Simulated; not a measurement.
Start of a relaxation of cubic ZrO2 (0 0 1) on diamond (0 0 1) (film strained to the substrate, faces as cut), prepared with a machine-learned potential:

```yaml
crystal:
  lattice:
    - [3.57155, 0.00000, -0.05588]
    - [0.00000, 3.57155, 0.06027]
    - [-0.30820, 2.12927, 29.53982]
  atoms:
    - { symbol: C, position: [0.00226, 0.96987, 0.05246] }
    - { symbol: C, position: [0.50372, 0.47126, 0.05248] }
    - { symbol: C, position: [0.24581, 0.24167, 0.02572] }
    - { symbol: C, position: [0.74955, 0.73797, 0.02539] }
    - { symbol: C, position: [0.51557, 0.92605, 0.11382] }
    - { symbol: C, position: [0.01591, 0.42588, 0.11377] }
    - { symbol: C, position: [0.75932, 0.19725, 0.08409] }
    - { symbol: C, position: [0.25985, 0.69783, 0.08408] }
    - { symbol: C, position: [0.02839, 0.88180, 0.17438] }
    - { symbol: C, position: [0.52846, 0.38184, 0.17439] }
    - { symbol: C, position: [0.27211, 0.15386, 0.14412] }
    - { symbol: C, position: [0.77216, 0.65381, 0.14411] }
    - { symbol: C, position: [0.54130, 0.83751, 0.23484] }
    - { symbol: C, position: [0.04132, 0.33751, 0.23484] }
    - { symbol: C, position: [0.78487, 0.10965, 0.20463] }
    - { symbol: C, position: [0.28487, 0.60966, 0.20463] }
    - { symbol: C, position: [0.05449, 0.79286, 0.29528] }
    - { symbol: C, position: [0.55452, 0.29287, 0.29528] }
    - { symbol: C, position: [0.29783, 0.06528, 0.26505] }
    - { symbol: C, position: [0.79785, 0.56526, 0.26504] }
    - { symbol: C, position: [0.56800, 0.74775, 0.35588] }
    - { symbol: C, position: [0.06811, 0.24768, 0.35598] }
    - { symbol: C, position: [0.81124, 0.02053, 0.32555] }
    - { symbol: C, position: [0.31107, 0.52036, 0.32555] }
    - { symbol: C, position: [0.08042, 0.70102, 0.41703] }
    - { symbol: C, position: [0.58334, 0.20346, 0.41704] }
    - { symbol: C, position: [0.32607, 0.97404, 0.38612] }
    - { symbol: C, position: [0.82349, 0.47650, 0.38610] }
    - { symbol: C, position: [0.24352, 0.00779, 0.51646] }
    - { symbol: C, position: [0.10286, 0.15146, 0.47355] }
    - { symbol: C, position: [0.85632, 0.95326, 0.44493] }
    - { symbol: C, position: [0.31578, 0.41281, 0.44459] }
    - { symbol: O, position: [0.64742, 0.06004, 0.62309] }
    - { symbol: O, position: [0.14274, 0.54854, 0.63142] }
    - { symbol: O, position: [0.09224, 0.72306, 0.54233] }
    - { symbol: O, position: [0.52472, 0.16015, 0.53754] }
    - { symbol: O, position: [0.69725, 0.90496, 0.80002] }
    - { symbol: O, position: [0.19877, 0.39624, 0.81063] }
    - { symbol: O, position: [0.17643, 0.47123, 0.72151] }
    - { symbol: O, position: [0.67264, 0.97699, 0.71094] }
    - { symbol: O, position: [0.73875, 0.77215, 0.97985] }
    - { symbol: O, position: [0.23997, 0.27143, 0.98115] }
    - { symbol: O, position: [0.22256, 0.33091, 0.89807] }
    - { symbol: O, position: [0.72075, 0.83671, 0.89007] }
    - { symbol: Zr, position: [0.16409, 0.01542, 0.67308] }
    - { symbol: Zr, position: [0.61624, 0.59291, 0.58510] }
    - { symbol: Zr, position: [0.21261, 0.86696, 0.84978] }
    - { symbol: Zr, position: [0.68593, 0.43330, 0.76135] }
    - { symbol: Zr, position: [0.73107, 0.30281, 0.93746] }
```

Calculation: PBE (plane waves to 420 eV, PAW). Scalar-relativistic, without spin–orbit coupling; the runs are not spin-polarised. Its k-point mesh 7×7×1, Fermi–Dirac width 0.05 eV.

Held fixed: cell quantities a, b, gamma; free forces relaxed under 0.04 eV/Å.

**Question.** What does it relax into, and how much energy is released?

**Answer.** The energy falls by 1.610 eV, and the end has space group P1.

```yaml
crystal:
  lattice:
    - [3.57128, 0.00032, -0.07115]
    - [0.00051, 3.57094, 0.08920]
    - [-0.43187, 2.36550, 29.69445]
  atoms:
    - { symbol: C, position: [0.00482, 0.98571, 0.05221] }
    - { symbol: C, position: [0.50640, 0.48565, 0.05220] }
    - { symbol: C, position: [0.16973, 0.33876, 0.02459] }
    - { symbol: C, position: [0.82946, 0.67866, 0.02405] }
    - { symbol: C, position: [0.52240, 0.93178, 0.11374] }
    - { symbol: C, position: [0.02260, 0.43239, 0.11253] }
    - { symbol: C, position: [0.75301, 0.19745, 0.08295] }
    - { symbol: C, position: [0.27474, 0.71930, 0.08288] }
    - { symbol: C, position: [0.03976, 0.87957, 0.17342] }
    - { symbol: C, position: [0.53983, 0.37958, 0.17342] }
    - { symbol: C, position: [0.28019, 0.15677, 0.14328] }
    - { symbol: C, position: [0.78210, 0.65488, 0.14325] }
    - { symbol: C, position: [0.55710, 0.82703, 0.23375] }
    - { symbol: C, position: [0.05713, 0.32705, 0.23370] }
    - { symbol: C, position: [0.79808, 0.10292, 0.20357] }
    - { symbol: C, position: [0.29884, 0.60369, 0.20357] }
    - { symbol: C, position: [0.07441, 0.77447, 0.29403] }
    - { symbol: C, position: [0.57447, 0.27452, 0.29403] }
    - { symbol: C, position: [0.31582, 0.05073, 0.26387] }
    - { symbol: C, position: [0.81573, 0.55082, 0.26387] }
    - { symbol: C, position: [0.59166, 0.72205, 0.35419] }
    - { symbol: C, position: [0.09195, 0.22170, 0.35457] }
    - { symbol: C, position: [0.83328, 0.99846, 0.32415] }
    - { symbol: C, position: [0.33287, 0.49807, 0.32415] }
    - { symbol: C, position: [0.10872, 0.66782, 0.41554] }
    - { symbol: C, position: [0.61050, 0.16909, 0.41555] }
    - { symbol: C, position: [0.35226, 0.94385, 0.38438] }
    - { symbol: C, position: [0.84829, 0.44783, 0.38428] }
    - { symbol: C, position: [0.21178, 0.03473, 0.51945] }
    - { symbol: C, position: [0.13265, 0.11103, 0.47499] }
    - { symbol: C, position: [0.88204, 0.90900, 0.44387] }
    - { symbol: C, position: [0.35137, 0.37896, 0.44351] }
    - { symbol: O, position: [0.62145, 0.08480, 0.62702] }
    - { symbol: O, position: [0.11717, 0.56984, 0.63561] }
    - { symbol: O, position: [0.05485, 0.75754, 0.54798] }
    - { symbol: O, position: [0.48416, 0.19503, 0.54270] }
    - { symbol: O, position: [0.66654, 0.92132, 0.80107] }
    - { symbol: O, position: [0.16958, 0.41202, 0.81170] }
    - { symbol: O, position: [0.14422, 0.48900, 0.72430] }
    - { symbol: O, position: [0.64101, 0.99820, 0.71325] }
    - { symbol: O, position: [0.74067, 0.77870, 0.97833] }
    - { symbol: O, position: [0.22746, 0.29206, 0.98029] }
    - { symbol: O, position: [0.19681, 0.33543, 0.89739] }
    - { symbol: O, position: [0.69287, 0.84461, 0.89006] }
    - { symbol: Zr, position: [0.12775, 0.03636, 0.67499] }
    - { symbol: Zr, position: [0.58819, 0.62006, 0.58799] }
    - { symbol: Zr, position: [0.18169, 0.87912, 0.85048] }
    - { symbol: Zr, position: [0.65527, 0.45475, 0.76277] }
    - { symbol: Zr, position: [0.71090, 0.30701, 0.93708] }
```
